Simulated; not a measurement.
**A computed series for ScAs: response to strain**

Consider ScAs in the rock salt structure (space group Fm-3m, No. 225; relaxed with 0.1 eV smearing).

```xyz
2
Lattice="0.0000 2.7052 2.7052 2.7052 0.0000 2.7052 2.7052 2.7052 0.0000" Properties=species:S:1:pos:R:3 pbc="T T T"
Sc     0.0000     0.0000     0.0000
As     2.7052     2.7052     2.7052
```

Cartesian axes are those of the cell as printed.

Strains are applied to the cell and any free atomic positions relax; under biaxial strain the out-of-plane vector relaxes too.

Calculations: PBEsol, no spin-orbit coupling.

Notes on the quantities. pressure: mean of the normal stresses, compression positive.

```json
[
 {"case": "base", "pressure": "0.0 GPa", "shortest interatomic distance": "2.705 Å"},
 {"case": "biaxial strain −3.13 %, plane normal [001], relaxed out of plane", "pressure": "6.0 GPa", "shortest interatomic distance": "2.620 Å"},
 {"case": "biaxial strain −1.00 %, plane normal [110], relaxed out of plane", "pressure": "1.3 GPa", "shortest interatomic distance": "2.678 Å"},
 {"case": "uniaxial strain ε_xx = −3.94 %", "pressure": "4.4 GPa", "shortest interatomic distance": "2.599 Å"},
 {"case": "uniaxial strain ε_xx = −3.15 %", "pressure": "3.4 GPa", "shortest interatomic distance": "2.620 Å"},
 {"case": "uniaxial strain ε_xx = −0.57 %", "pressure": "?", "shortest interatomic distance": "2.690 Å"},
 {"case": "tensor shear ε_xz = +0.60 %", "pressure": "0.0 GPa", "shortest interatomic distance": "2.705 Å"}
]
```

Task: One entry is withheld; estimate it.

Result: 
- uniaxial strain ε_xx = −0.57 %, pressure: 0.5 GPa

Stability against distortions was not tested. The final runs are not spin-polarised.
